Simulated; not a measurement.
Take SnS in the GeS type structure (space group Pnma, No. 62; a = 10.9116 Å, b = 3.9534 Å, c = 4.1121 Å) as the base.

Now apply this change: hydrostatic tension (pressure −1 GPa).

Levels (PAW): PBEsol-D3(BJ) (420 eV, no spin-orbit coupling); r2SCAN (500 eV, scalar-relativistic without spin-orbit coupling); HSE06 (420 eV, no SOC).

At the geometry relaxed with PBEsol-D3(BJ), these levels gave the following band gaps, in shuffled order: (a) 0.46 eV, (b) 0.56 eV, (c) 0.79 eV.

### Question
Match each gap to its level.

### Answer
(a) PBEsol-D3(BJ); (b) r2SCAN; (c) HSE06.

Single points use the geometry relaxed with PBEsol-D3(BJ). HSE06 was sampled on its mesh, a few special points and the semilocal edge points, so its gap is an upper bound. Load acts through the strain it causes; cell and atoms are relaxed under it. Whether these cells are dynamically stable was not tested.
